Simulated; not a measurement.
## KBr: tensor shear ε_xy = +1.14 %

The parent structure is KBr in the rock salt structure (space group Fm-3m, No. 225; a = 6.705 Å). Axes: x, y, z lie along the cube axes.

Now apply this change: tensor shear ε_xy = +1.14 % (engineering shear γ = 0.0228); the atoms relax in the strained cell.

All numbers come from plane-wave PAW DFT at the PBE level (unnamed code 420 eV), spin-orbit coupling left out. Γ-centred 9×9×9 mesh, Fermi–Dirac width 0.05 eV.

- Volume per atom = 37.68 Å³ (base 37.69 Å³)
- Space group = Immm (No. 71) (base Fm-3m (No. 225))
- Shortest interatomic distance = 3.353 Å (base 3.353 Å)
- Energy relative to the base (free energy F) = +0.3 meV/atom
- Pressure (mean of the normal stresses, compression positive) = 0.0 kbar (base 0.0 kbar)
- Band gap = 4.28 eV (base 4.31 eV)
- Gap character = direct at Γ (base direct at Γ)
- Electron mass = 0.39 mₑ (at Γ) (base 0.39 mₑ (at Γ))
- Valence-band top at Γ (three highest levels, from the VBM) = 0.00, -0.03, -0.05 eV (base 0.00, 0.00, 0.00 eV)
- Stress (xx, yy, zz, yz, xz, xy; compression positive) = (0.00, 0.00, 0.00, 0.00, 0.00, -0.12) GPa

Masses are band curvatures over ±0.01 Å⁻¹ around the edge. Whether these cells are dynamically stable was not tested. k-point labels follow each cell's own Brillouin zone.
